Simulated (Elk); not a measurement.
Elk 10.2.4, DFT, PBE, all-electron FP-LAPW, Elk's shipped species files: a series of growing systems, each on 32 threads, 1 BLAS thread.

```yaml
task: ground state
xctype: 20
swidth: 0.004 Hartree
maxscl: 100
mixtype: 3 (default)
mixsdb: 5 (default)
broydpm: [0.4, 0.15] (default)
rgkmax: 7 (default)
empty states an atom (nempty): 4 (default)
epspot (Hartree): 1e-06 (default)
epsengy (Hartree): 0.0001 (default)
```

It runs on a single node (AMD EPYC (Zen 5), 96 cores on 1 socket, no SMT, 12 L3 cache groups; 94 cores' worth of CPU time may be used).

Each time is the median wall time of two to five repeats, run one at a time on the otherwise empty machine; start-up is included. Unless noted, each process is bound to its own block of adjacent cores. The build: conda-forge: no MPI, OpenMP (GNU), OpenBLAS with its own threads, FFTW; another build can shift the numbers. Scratch files lie in a memory file system.

Measured:

| system | ngridk | k-points after symmetry | largest matrix size | valence states | self-consistent loops | wall time | peak memory |
|---|---|---|---|---|---|---|---|
| fcc Cu, atoms displaced, 1 atom | 8×8×8 | 29 | 57 | 13 | 16 | 0.870 s | 0.18 GiB |
| fcc Cu, atoms displaced, 2 atoms | 4×8×8 | 132 | 115 | 25 | 17 | 3.00 s | 0.18 GiB |
| fcc Cu, atoms displaced, 4 atoms | 4×4×8 | 128 | 230 | 50 | 21 | 7.49 s | 0.23 GiB |

Still to run:

| system | ngridk | k-points after symmetry | largest matrix size | valence states |
|---|---|---|---|---|
| fcc Cu, atoms displaced (Cu8), 8 atoms | 4×4×4 | 64 | 467 | 100 |
| fcc Cu, atoms displaced (Cu12), 12 atoms | 4×4×4 | 64 | 687 | 150 |
| fcc Cu, atoms displaced (Cu16), 16 atoms | 2×4×4 | 32 | 887 | 200 |

### Question
Estimate time and memory of the remaining systems.

### Answer
The two largest measured give a power of ln(7.49/3.00) / ln(4/2) = 1.32 in the count of atoms; the table sets what it predicts beside the runs.

```csv
system,time by that power,self-consistent loops,wall time,peak memory
"fcc Cu, atoms displaced (Cu8), 8 atoms",19 s,27,15.0 s,0.58 GiB
"fcc Cu, atoms displaced (Cu12), 12 atoms",32 s,27,28.4 s,1.1 GiB
"fcc Cu, atoms displaced (Cu16), 16 atoms",47 s,31,34.0 s,1.6 GiB
```

From the smallest system to the largest the time grows as the power 1.3 of the count of atoms; from step to step the powers are 1.8, 1.3, 1.0, 1.6, 0.6.
